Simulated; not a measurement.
**Smallest direct gap on the k points sampled of SnC (model structure, from the zincblende type, F-43m, No. 216) at several levels of theory**

No measured value is used here.

```
level (code)            value (eV)
--------------------  ------------
LDA                  0.82
PBE                  0.80
PBE+SOC              0.79
PBEsol               0.78
PBEsol+SOC           0.76
HSE06                1.61
HSE06+SOC            1.59
PBE0                 2.24
G0W0@HSE06   1.72 ± 0.003
G0W0@PBEsol   1.34 ± 0.01
```

Computed values are for a static lattice. Spin–orbit coupling is included only where a level's name says +SOC; with heavier elements it mostly lowers gaps and can invert bands.  A ± on a computed value is a rough bar: the spread of its extrapolation, a floor set from checks against published values, or a statistical error. G0W0@HSE06, G0W0@PBEsol: filled d or f shells below the valence bands can shift G0W0 gaps through exchange with them, which wasn't tested here. G0W0@HSE06: GW on a hybrid start was not checked against another program. Values are at the PBEsol cell. Cutoffs and k meshes differ between the levels. The program's density-functional and Hartree–Fock values are scalar-relativistic unless marked +SOC, with PAW data made under PBE.

A model structure was made by putting elements into a prototype or built by hand; it is no filed structure, need not be a known phase, and can be a saddle point held by its symmetry.

The program is a code for electronic structure.
